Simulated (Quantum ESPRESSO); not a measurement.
## How a calculation on MoSe2 (P6_3/mmc, 6 atoms in the cell) responds to its settings

```yaml
crystal:
  lattice:
    - [3.32604, 0.00000, 0.00000]
    - [-1.66302, 2.88043, 0.00000]
    - [0.00000, 0.00000, 13.89686]
  atoms:
    - { symbol: Mo, position: [0.00000, 0.00000, 0.25000] }
    - { symbol: Mo, position: [0.00000, 0.00000, 0.75000] }
    - { symbol: Se, position: [0.33333, 0.66667, 0.36895] }
    - { symbol: Se, position: [0.66667, 0.33333, 0.63105] }
    - { symbol: Se, position: [0.66667, 0.33333, 0.86895] }
    - { symbol: Se, position: [0.33333, 0.66667, 0.13105] }
```

Base run A: LDA (PZ), PSlibrary PAW (LDA) pseudopotentials run with Quantum ESPRESSO, self-consistent single point.

Its settings: ecutwfc = 55 Ry; ecutrho = 330 Ry; occupations = smearing; smearing = gaussian; degauss = 0.000734986 Ry; potentials = {Mo: Mo.pz-spn-kjpaw_psl.1.0.0.UPF, Se: Se.pz-n-kjpaw_psl.1.0.0.UPF}; K_POINTS = automatic 6 6 2 0 0 0; conv_thr = 1e-10 Ry; mixing_beta = 0.4.

The starting cell comes from a database of computed structures (which also holds hypothetical and non-ambient phases and stackings), without a prior relaxation at this level. Its layers are stacked with Mo directly above Mo, unlike ordinary 2H-MoSe2, which has the same space group but Mo above Se. In the base run, with a pressure of about -5 GPa the cell is away from its equilibrium volume at this level.

Runs:
- B: pseudopotentials: {Mo: Mo.pz-spn-kjpaw_psl.1.0.0.UPF, Se: Se.pz-n-kjpaw_psl.1.0.0.UPF} → {Mo: Mo.pbe-spn-kjpaw_psl.1.0.0.UPF, Se: Se.pbe-n-kjpaw_psl.1.0.0.UPF} [PBE]
- C: pseudopotentials: {Mo: Mo.pz-spn-kjpaw_psl.1.0.0.UPF, Se: Se.pz-n-kjpaw_psl.1.0.0.UPF} → {Mo: Mo.pbe-spn-kjpaw_psl.1.0.0.UPF, Se: Se.pbe-n-kjpaw_psl.1.0.0.UPF}; input_dft: default → pbesol [PBEsol]
- D: pseudopotentials: {Mo: Mo.pz-spn-kjpaw_psl.1.0.0.UPF, Se: Se.pz-n-kjpaw_psl.1.0.0.UPF} → {Mo: Mo.pbe-spn-kjpaw_psl.1.0.0.UPF, Se: Se.pbe-n-kjpaw_psl.1.0.0.UPF}; input_dft: default → rpbe [RPBE]
- E: pseudopotentials: {Mo: Mo.pz-spn-kjpaw_psl.1.0.0.UPF, Se: Se.pz-n-kjpaw_psl.1.0.0.UPF} → {Mo: Mo.pbe-spn-kjpaw_psl.1.0.0.UPF, Se: Se.pbe-n-kjpaw_psl.1.0.0.UPF}; input_dft: default → revpbe [revPBE]
- F: pseudopotentials: {Mo: Mo.pz-spn-kjpaw_psl.1.0.0.UPF, Se: Se.pz-n-kjpaw_psl.1.0.0.UPF} → {Mo: Mo.pbe-spn-kjpaw_psl.1.0.0.UPF, Se: Se.pbe-n-kjpaw_psl.1.0.0.UPF}; input_dft: default → blyp [BLYP]
- G: pseudopotentials: {Mo: Mo.pz-spn-kjpaw_psl.1.0.0.UPF, Se: Se.pz-n-kjpaw_psl.1.0.0.UPF} → {Mo: Mo.pbe-spn-kjpaw_psl.1.0.0.UPF, Se: Se.pbe-n-kjpaw_psl.1.0.0.UPF}; input_dft: default → wc [Wu-Cohen GGA]
- H: pseudopotentials: {Mo: Mo.pz-spn-kjpaw_psl.1.0.0.UPF, Se: Se.pz-n-kjpaw_psl.1.0.0.UPF} → {Mo: Mo.pbe-spn-kjpaw_psl.1.0.0.UPF, Se: Se.pbe-n-kjpaw_psl.1.0.0.UPF}; input_dft: default → pw91 [PW91]
- I: pseudopotentials: {Mo: Mo.pz-spn-kjpaw_psl.1.0.0.UPF, Se: Se.pz-n-kjpaw_psl.1.0.0.UPF} → {Mo: Mo.pbe-spn-kjpaw_psl.1.0.0.UPF, Se: Se.pbe-n-kjpaw_psl.1.0.0.UPF}; input_dft: default → vdw-df2 [vdW-DF2]
- J: pseudopotentials: {Mo: Mo.pz-spn-kjpaw_psl.1.0.0.UPF, Se: Se.pz-n-kjpaw_psl.1.0.0.UPF} → {Mo: Mo.pbe-spn-kjpaw_psl.1.0.0.UPF, Se: Se.pbe-n-kjpaw_psl.1.0.0.UPF}; input_dft: default → vdw-df-cx [vdW-DF-cx]
- K: pseudopotentials: {Mo: Mo.pz-spn-kjpaw_psl.1.0.0.UPF, Se: Se.pz-n-kjpaw_psl.1.0.0.UPF} → {Mo: Mo.pbe-spn-kjpaw_psl.1.0.0.UPF, Se: Se.pbe-n-kjpaw_psl.1.0.0.UPF}; input_dft: default → rvv10 [rVV10]

```
run  pressure (GPa)  largest force (eV/Å)  gap on the mesh (eV)
---  --------------  --------------------  --------------------
A             -5.17                 0.287                 1.117
B              1.17                 0.246                 1.165
C             -2.79                 0.075                 1.154
D               [?]                 0.342                 1.181
E              2.70                 0.311                 1.177
F              7.03                 0.684                 1.141
G             -2.20                 0.010                 1.154
H              1.30                 0.253                 1.159
I              9.74                 1.284                   [?]
J             -1.78                 0.180                 1.148
K              4.06                 0.866                   [?]
```

### Question
Fill in the missing entries.

### Answer

- D, pressure (GPa): 3.28
- I, gap on the mesh (eV): 1.108
- K, gap on the mesh (eV): 1.090
